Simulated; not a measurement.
The parent structure is PbSe in the rock salt structure (space group Fm-3m, No. 225; a = 6.041 Å). Axes: x, y, z lie along the cube axes.

All numbers come from LDA/PAW, scalar-relativistic without spin-orbit coupling.

Base values:

* **Pressure**: 0.0 GPa
* **Band gap**: 0.05 eV
* **Shortest interatomic distance**: 3.020 Å

The change: the cell is stretched by 3.00 % along z with no lateral relaxation; the atoms relax in the strained cell.

Task: What happens to the pressure?

Result: The pressure (mean of the normal stresses, compression positive) goes from zero to -1.5 GPa.

Task: Estimate the effect on the energy relative to the base.

Result: The energy increases by 10 meV/atom.

Task: Estimate the effect on the band gap.

Result: The band gap widens from 0.05 to 0.13 eV.

Task: Estimate the effect on the shortest interatomic distance.

Result: The shortest interatomic distance remains 3.020 Å.

With Pb present, leaving out spin-orbit coupling can change the band edges. Stability against distortions was not tested. All final runs are without spin polarisation. The base gap is about as small as the width of the smearing. The small gap of PbSe can change with the level of theory.
